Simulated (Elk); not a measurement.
Several settings converged on Cd (P-3m1, 2 atoms in the cell)

```
Cd
1.0
    1.48553    -2.57301     0.00000
    1.48553     2.57301     0.00000
    0.00000     0.00000     5.60314
Cd
2
Direct
  0.33333   0.66667   0.25892
  0.66667   0.33333   0.75000
```

Base method: Elk 10.2.4 with PBE, all-electron FP-LAPW, Elk's shipped species files, APW+lo basis with extra local orbitals.

Base settings: xctype = 20; rgkmax = 7.5; swidth = 0.00367493 Ha; ngridk = 6 6 3; gmaxvr = 16 1/bohr; nxlo = 2; lorbcnd = true; lmaxi = 3; maxscl = 100.

**Shifted k-point meshes**

In this ladder: vkloff = 0.5 0.5 0.5.

Only quantities that move along the ladder and can be compared are tabulated.

| ngridk | free energy less the last step's (meV/atom) |
|---|---|
| 2 2 1 | -1047.50 |
| 3 3 2 | 18.56 |
| 5 5 2 | 6.75 |
| 6 6 3 | 5.96 |
| 7 7 4 | 12.55 |
| 9 9 4 | -3.02 |
| 11 11 5 | -8.73 |
| 12 12 6 | 0.00 |

Coarsest ngridk that holds the free energy within 5 meV/atom: not settled: the last two steps still differ by 8.7 meV/atom, over half the tolerance, so the ladder does not show it.

Two neighbours can agree before the ladder has settled: 5 5 2 and 6 6 3 differ by only 0.79 meV/atom in the free energy, yet finer meshes still scatter by more than that, the last two by 8.7 meV/atom.

**The width of Fermi-Dirac smearing**

In this ladder: ngridk = 10 10 5.

Narrow widths need finer meshes than wide ones, so the last steps can hold mesh noise.

Only quantities that move along the ladder and can be compared are tabulated; pressure and forces are left out, as mesh noise rules them at narrow widths.

| swidth | free energy less the last step's (meV/atom) | energy extrapolated to zero width less the last step's (meV/atom) |
|---|---|---|
| 0.0367493 Ha | -527.50 | 33.96 |
| 0.0183747 Ha | -114.83 | 14.08 |
| 0.0110248 Ha | -33.53 | 6.46 |
| 0.00734986 Ha | -10.96 | 2.73 |
| 0.00367493 Ha | 0.00 | 0.00 |

Widest swidth that holds the energy extrapolated to zero width within 2 meV/atom: not settled: the last two steps still differ by 2.7 meV/atom, over half the tolerance, so the ladder does not show it.

Widest swidth that holds the free energy within 5 meV/atom: not settled: the last two steps still differ by 11 meV/atom, over half the tolerance, so the ladder does not show it.

The extrapolation to zero width removes most of the smearing's effect on the energy.

**The SCF threshold**

Moved along: epsengy.

The mesh stays at the base's, so the ladder's end is converged at best in this setting alone.

Only quantities that move along the ladder and can be compared are tabulated.

```tsv
epspot	free energy less the last step's (meV/atom)
3.7e-05 Ha	-0.79
3.7e-06 Ha	0.01
3.7e-07 Ha	0.01
3.7e-08 Ha	0.00
3.7e-09 Ha	0.00
```

Coarsest epspot that holds the free energy within 0.5 meV/atom of the last step, with all finer ones: 3.7e-06 Ha; the step before is off by 0.79 meV/atom.

On the base run: the starting cell has typed, rounded lattice constants, without a prior relaxation at this level. Its lattice was rescaled by up to half a per cent. One atom was moved a little off its site on purpose. Values depend on the basis (sphere radii, cutoffs, local orbitals), which need not be converged. Without a gap this mesh is coarse (it stands for a supercell whose shortest vector is 17 Å).

Left out of this page: 1 run of the series outside the window shown, repeating another row's setting, or not comparable; 3 runs of the series failed or unconverged.
